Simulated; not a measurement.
Symmetric slabs, relaxed from ideal cuts in 1x1 cells, of metallic nitrides and borides: work function (eV) by functional, in the program (plane waves, PAW). All structures are PBE's; the other columns are single points with references at the same level. No spin-orbit coupling, Hubbard U or dispersion.

| system | PBE | LDA | PBEsol | RPBE | r2SCAN |
|---|---|---|---|---|---|
| beta Mo2N (001) (cut with 2 Mo + N on top), ideal cut with outer spacing 0.09 Å | 3.78 | 4.16 | 3.89 | 3.59 | 3.67 |
| beta Mo2N (111) (cut with 2 Mo + N on top), ideal cut with outer spacing 0.06 Å | 4.43 | 4.74 | 4.52 | 4.28 | 4.44 |
| MgB2 (10-11) (cut with B on top), ideal cut with outer spacing 0.35 Å | 3.60 | 3.86 | 3.68 | 3.48 | 3.56 |
| beta Mo2N (100) (cut with 4 Mo + 2 N on top), ideal cut with outer spacing 2.13 Å | 4.00 | 4.36 | 4.12 | 3.83 | 3.97 |
| TiB2 (11-20) (cut with 2 B + Ti on top), ideal cut with outer spacing 1.52 Å | 4.67 | 4.93 | 4.73 | 4.55 | 4.76 |

The rows are a random draw from the class, without slabs that broke up, higher cuts of a face and adsorbates that left their site. Mean shift from PBE over these rows: LDA 0.31 eV (from 0.25 to 0.38, 5 rows); PBEsol 0.09 eV (from 0.06 to 0.11, 5 rows); RPBE -0.15 eV (from -0.19 to -0.12, 5 rows); r2SCAN -0.02 eV (from -0.11 to 0.09, 5 rows).

The program is an electronic-structure code.
